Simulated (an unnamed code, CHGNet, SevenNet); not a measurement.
## WS₂ (R3m, No. 160, 3 atoms in the cell; start mp-9813; a measured phase of this formula has another space group): lattice parameter a by level of theory

No measured value is used here.

| level (code) | value (Å) |
|---|---|
| CHGNet 0.3.0 | 3.186 |
| CHGNet-r²SCAN | 3.182 |
| SevenNet-l3i5 | 3.191 |
| LDA (unnamed code) | 3.130 |
| PBE (unnamed code) | 3.188 |
| PBEsol (unnamed code) | 3.147 |
| r²SCAN (unnamed code) | 3.183 |

The crystal itself was run without spin with LDA, PBE, PBEsol, r²SCAN; a magnetic state was not tried in these runs. Density-functional levels without +SOC have no spin–orbit coupling. The crystal is layered, and the levels differ far more in the spacing of the layers than in a: CHGNet 0.3.0 puts them further apart than PBE does, while SevenNet-l3i5 stays close to PBE. No dispersion correction was added to the density functionals. CHGNet 0.3.0: the cell moved over 20 % in volume from its start. CHGNet 0.3.0, CHGNet-r²SCAN, SevenNet-l3i5, PBE: the relaxation could not lower the start's symmetry, so the cell can be a saddle point above a distorted one. Cutoffs differ between the levels. The unnamed code's density-functional and Hartree–Fock values are scalar-relativistic unless marked +SOC, with PAW data made under PBE.

Machine-learned potentials (CHGNet 0.3.0, CHGNet-r²SCAN, SevenNet-l3i5) are trained on DFT data: a solid inside that data is no test of them.

A start named mp-… is a Materials Project structure, which need not be a measured phase.

The unnamed code is a first-principles code.
